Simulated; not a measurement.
Step 2 of the relaxation of Gd on the Zr site + O vacancy in polar orthorhombic ZrO2, charge 0: positions (Å) and forces (eV/Å). Calculation: PBE, PAW (plane waves to 420 eV). 2×2×2 shifted k-points, spin-polarised from a moment of 6 μB. The relaxation began from the geometry relaxed at the charge before, with small random moves.

```
95
Lattice="10.6476 0.0000 0.0000 0.0000 10.1959 0.0000 0.0000 0.0000 10.2564" Properties=species:S:1:pos:R:3:forces:R:3 pbc="T T T"
Gd     0.1004     1.3660     1.4612    0.2602   -0.1784   -0.3524
Zr     2.5363     1.3288     3.9425    0.0976    0.1626   -0.1122
Zr     2.8300     3.7435     1.3102   -0.0813   -0.0443    0.3057
Zr     5.1521     3.7714     3.9318   -0.0170   -0.0039   -0.1134
O      0.8122     0.3105     3.3767   -0.3510    0.1731   -0.2372
O      1.2496     2.8200     0.0253    0.1514   -0.0182    0.2901
O      1.5564     2.8136     2.7312   -0.4320   -0.3099    0.0809
O      1.9349     0.3113     0.5739    0.1348    0.0483   -0.0488
O      3.4294     4.8053     3.1001   -0.0210    0.2124    0.1184
O      3.8992     2.3599     0.0774   -0.1250    0.0408    0.0233
O      4.1877     2.4116     2.6438    0.2950   -0.1465   -0.0813
O      4.5751     4.8149     0.5213    0.0417   -0.0998   -0.0613
Zr     0.1737     1.2964     6.4820   -0.1035   -0.0880   -0.0338
Zr     2.4937     1.3817     9.0683   -0.2720   -0.2023   -0.0197
Zr     2.7941     3.6951     6.4739    0.0815    0.2688   -0.0348
Zr     5.1557     3.7471     9.0303   -0.0384   -0.0140   -0.1825
O      0.7254     0.3161     8.2744   -0.0725   -0.0892    0.0517
O      1.2413     2.6633     5.2786   -0.0897   -0.0944   -0.1125
O      1.4401     2.7074     7.7811   -0.0053    0.0852   -0.1988
O      1.9661     0.3176     5.7907    0.1734    0.0032    0.0554
O      3.3662     4.7818     8.2218    0.0106   -0.0090    0.0083
O      3.8906     2.3666     5.2308   -0.1904   -0.0679   -0.0406
O      4.0993     2.3774     7.7696    0.0178    0.0330    0.0466
O      4.5300     4.7888     5.6771    0.0072    0.0202    0.0719
Zr     0.1577     6.4816     1.2802   -0.0586   -0.0546   -0.0487
Zr     2.4930     6.4813     3.8251    0.2729   -0.1589    0.1458
Zr     2.8381     8.8678     1.3092   -0.0069    0.1048    0.0564
Zr     5.1604     8.8198     3.9044   -0.2103   -0.0898   -0.1563
O      0.7348     5.5051     3.0709   -0.0717    0.0657   -0.0339
O      1.2038     7.8237     0.0175   -0.0025    0.0280    0.0298
O      1.4627     7.8885     2.5926   -0.1583   -0.1460    0.0962
O      1.9465     5.4619     0.5859    0.0052   -0.0215    0.0186
O      3.4111     9.8724     3.1486    0.1024   -0.1329   -0.0446
O      3.8712     7.4821     0.0622    0.0523    0.0416   -0.0697
O      4.1345     7.4570     2.6248    0.0020    0.0357   -0.0747
O      4.6104     9.8722     0.6066    0.0960    0.0455   -0.0651
Zr     0.1782     6.4854     6.4842    0.1445    0.0286   -0.0705
Zr     2.5113     6.4423     9.0413   -0.0418    0.1362    0.0244
Zr     2.8465     8.8362     6.4892   -0.1098   -0.0401   -0.0282
Zr     5.1606     8.8677     9.0393   -0.2158   -0.0076   -0.1075
O      0.7331     5.4236     8.2575   -0.1026   -0.1088   -0.0904
O      1.2405     7.8076     5.1882   -0.1392   -0.0885   -0.0911
O      1.4624     7.7778     7.7241    0.1350    0.0254    0.0248
O      1.7436     5.2362     5.4723    0.3419    0.1541    0.2807
O      3.3832     9.8707     8.2937    0.0636    0.0003    0.0695
O      3.8485     7.4410     5.1888    0.0370   -0.0181    0.1019
O      4.1308     7.4814     7.7642   -0.0127   -0.0301   -0.0253
O      4.6147     9.8409     5.7171    0.0167    0.0635    0.0442
Zr     5.5520     1.3536     1.3353   -0.5598    0.0360    0.1824
Zr     7.7961     1.2557     3.9858   -0.0770    0.0977    0.1773
Zr     8.1275     3.8250     1.3667   -0.0047    0.2891   -0.2497
Zr    10.6949     3.9183     4.1159   -0.1979    0.1280   -0.4377
O      6.0539     0.2792     3.1619    0.1862    0.0627   -0.0977
O      6.4937     2.7549     0.0546    0.1586   -0.1013    0.1633
O      6.9599     2.5983     2.6184    0.1707    0.1452   -0.1983
O      7.2306     0.3023     0.5296    0.1526    0.1381    0.0909
O      8.7955     4.7483     3.1506    0.0955   -0.2105    0.1394
O      9.1035     2.4499     0.0758    0.0519   -0.0506    0.3580
O      9.9132     4.8077     0.5219    0.0129   -0.0213    0.2491
Zr     5.4557     1.3418     6.5028    0.1096    0.0925   -0.2599
Zr     7.8275     1.3741     9.0312   -0.0398   -0.0287   -0.2531
Zr     8.1329     3.7214     6.4311   -0.0977   -0.2377   -0.1179
Zr    10.4633     3.7547     9.0234    0.1083   -0.2744   -0.0105
O      6.0233     0.3515     8.2954    0.1073    0.0534   -0.0171
O      6.5170     2.6765     5.1805   -0.0790    0.1548    0.1064
O      6.7739     2.7219     7.7321   -0.0614   -0.0237    0.1717
O      7.2486     0.3029     5.7400   -0.0603   -0.1667    0.0771
O      8.6578     4.7530     8.2736    0.1427   -0.1243   -0.1967
O      9.2322     2.3758     5.0740    0.0093    0.2719   -0.1597
O      9.4165     2.3390     7.7040    0.0823    0.2758    0.3112
O      9.8721     4.7883     5.8082   -0.0997    0.0003    0.0857
Zr     5.4906     6.4705     1.2942   -0.2918   -0.0413    0.3441
Zr     7.8290     6.4363     3.8795    0.0127   -0.1635   -0.1553
Zr     8.1481     8.8242     1.2854    0.2260   -0.1538   -0.0444
Zr    10.5041     8.8164     3.9065    0.0072   -0.0369   -0.0184
O      6.1244     5.3461     3.0562    0.0067    0.0089   -0.0623
O      6.5165     7.8388     0.0396    0.2238   -0.1874    0.1053
O      6.7794     7.8053     2.6181    0.0831   -0.0090    0.0472
O      7.2497     5.4392     0.5419   -0.1235    0.1124    0.0274
O      8.8199     9.9650     3.0190   -0.0223    0.3767   -0.0282
O      9.1784     7.4078     0.0300   -0.1880    0.0828   -0.0396
O      9.4166     7.5002     2.5938    0.1357   -0.1195    0.0844
O      9.8536     9.7693     0.4699   -0.1296    0.1675    0.2587
Zr     5.4585     6.4524     6.4617   -0.0346   -0.0534   -0.0902
Zr     7.8091     6.4357     8.9969    0.0768   -0.0057   -0.0987
Zr     8.1411     8.7913     6.4699    0.0658    0.1911   -0.0622
Zr    10.4464     8.8505     9.0241    0.2127    0.0259   -0.1262
O      6.0274     5.4213     8.2332   -0.0052   -0.0681    0.1140
O      6.5272     7.7939     5.1830    0.1474   -0.0237   -0.0629
O      6.7614     7.8123     7.7359    0.0731    0.0400    0.0512
O      7.2070     5.3751     5.6437    0.0620    0.0255    0.0885
O      8.6847     9.8811     8.2165   -0.0290   -0.0619    0.0864
O      9.2118     7.4506     5.1743   -0.1342   -0.1493   -0.1041
O      9.4214     7.4601     7.7260   -0.0644    0.0165    0.0853
O      9.8975     9.8404     5.6867   -0.0335    0.0056    0.0792
```

The cell's energy here lies 0.35 eV above the relaxed end, reached after 8 steps.
